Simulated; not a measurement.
Data:

```
CELL_PARAMETERS angstrom
      3.86100     0.00000     0.00000
      1.93050     3.34373     0.00000
      1.93050    -1.11458     3.19026
ATOMIC_POSITIONS crystal
  Ga 0.99894 0.00053 0.00158
  P  0.50106 0.24947 0.74842
```

No spin polarisation.

Method: PBE (PAW, no spin-orbit coupling). Γ-centred 10×10×10 mesh, Fermi–Dirac width 0.05 eV.

Question: Predict the space group and in-plane stress.

Answer: The space group comes out as R3m (No. 160). The mean in-plane stress (compression positive) comes out as +1.6 GPa.

The cells carry an imposed strain or load. Whether these cells are dynamically stable was not tested. The cell was made from GaP in the zinc blende structure (space group F-43m, No. 216) by this change: biaxial strain −0.83 %, plane normal [111], relaxed out of plane.
